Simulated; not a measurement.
**What Se → Ir does to MoSe2**

The reference is MoSe$_{2}$ in the 2H-MoS2 type structure (space group P6_3/mmc, No. 194; a = 3.228 Å, c = 12.346 Å; layered, stacked along the Cartesian z axis).

The change: Ir takes the place of Se on all its sites; the structure is relaxed again.

Calculations: DFT with PBEsol-D3(BJ), PAW potentials and a 420 eV plane-wave cutoff, no spin-orbit coupling, earlier PAW set. Γ-centred 20×20×4 mesh, Fermi–Dirac width 0.05 eV, for the changed cell.

```csv
quantity,base,changed,shift
volume per atom,18.56 Å³,14.05 Å³,-4.51 Å³
density,7.57 g/cm³,18.92 g/cm³,+11.35 g/cm³
c/a ratio,3.825,4.827,+1.002
shortest interatomic distance,2.503 Å,2.656 Å,+0.153 Å
band gap,0.54 eV,zero,–
```

Final structure:

```yaml
crystal:
  lattice:
    - [2.72201, 0.00000, 0.00000]
    - [-1.36100, 2.35733, 0.00000]
    - [0.00000, 0.00000, 13.13924]
  atoms:
    - { symbol: Mo, position: [0.33333, 0.66667, 0.25000] }
    - { symbol: Mo, position: [0.66667, 0.33333, 0.75000] }
    - { symbol: Ir, position: [0.33333, 0.66667, 0.58703] }
    - { symbol: Ir, position: [0.66667, 0.33333, 0.08703] }
    - { symbol: Ir, position: [0.66667, 0.33333, 0.41297] }
    - { symbol: Ir, position: [0.33333, 0.66667, 0.91297] }
```

Stability against distortions was not tested. As relaxed here, MoIr2 is a hypothetical phase, not in the database extracts checked. All final runs are without spin polarisation. MoIr2 changed shape or symmetry markedly on relaxing and may have left the parent's structure type.
